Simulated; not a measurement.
**LaRu2, pressure series**

The parent structure is LaRu2 in the cubic Laves (MgCu2 type) structure (space group Fd-3m, No. 227; a = 7.601 Å).

Cell and atoms are relaxed at each pressure.

Calculations: unnamed code, PBEsol, PAW, cutoff 420 eV, scalar-relativistic without spin-orbit coupling.

Notes on the quantities. enthalpy: H = E + PV relative to the base's energy.

```
case                   enthalpy  shortest interatomic distance
----------------  -------------  -----------------------------
base                          –                        2.687 Å
pressure 0.3 GPa  +0.03 eV/atom                        2.686 Å
pressure 0.7 GPa  +0.08 eV/atom                     (withheld)
pressure 1.5 GPa  +0.17 eV/atom                        2.679 Å
pressure 3 GPa    +0.34 eV/atom                        2.671 Å
pressure 5 GPa    +0.56 eV/atom                        2.661 Å
```

Question: Some entries are withheld; estimate them.

Answer: 
- pressure 0.7 GPa, shortest interatomic distance: 2.683 Å

Load acts through the strain it causes; cell and atoms are relaxed under it. Whether these cells are dynamically stable was not tested. No other phases were tried under pressure. All final runs are without spin polarisation.
